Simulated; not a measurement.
InP under load (space group Imm2), PBEsol with spin-orbit coupling, rigid bands. Condition of this run: uniaxial stress along [110] of 2 GPa (compression positive) (the target of the relaxation). Band gap 0.49 eV, N_c = 3.18e17 cm⁻³ and N_v = 8.36e18 cm⁻³ at 300 K, conductivity masses along z (a = (-0.03, 2.91, 2.97) Å; b = (2.91, -0.03, 2.97) Å; c = (2.87, 2.87, 0.00) Å) of 0.0642 mₑ (electrons) and 0.516 mₑ (holes). Take k_BT = 0.02585 eV.

Q: Find the intrinsic carrier density and the intrinsic Fermi level.

A: n_i = √(N_c N_v) exp(−E_g/2k_BT) = 1.63e18 × exp(−9.48) = 1.2e14 cm⁻³. The level lies (k_BT/2) ln(N_v/N_c) = 42 meV from mid-gap (positive towards the conduction band). Each 0.1 eV added to the gap lowers n_i by a factor of 6.9.

Q: What thermal injection velocity √(2k_BT/πm) limits a ballistic channel along the direction named?

A: 2.12e7 cm/s for electrons and 7.49e6 cm/s for holes, a ratio of √(m_h/m_e) = 2.84, for dilute carriers.

Rigid bands with the computed gap, which PBEsol makes much too small, so real InP has an intrinsic density lower by orders of magnitude; masses take one relaxation time for all states.
